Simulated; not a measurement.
The complex Ru vacancy + W on the Ru site in hcp Ru (the Ru site; Ru 2.72 Å away) and its isolated parts, neutral cells.

Method: PBE, PAW (plane waves to 420 eV). Details: 48-site cell; 4×4×4 shifted k-points; no spin–orbit coupling; not converged in cell size; the relaxation kept the symmetry of the starting site; flagged in the runs: for some of the defects a host that isn't quite at rest in this cell.

```tsv
defect	charge	E_f, elements as references (eV)
Ru vacancy	0	2.78
W on the Ru site	0	-0.24
```

**Question.** Is the complex bound, by how much, and in which charge state?

**Answer.** The complex has charge 0 and E_f = 2.51 eV: 2.78 + -0.24 − (2.51) = 0.03 eV, within the error of this cell, so no clear binding.
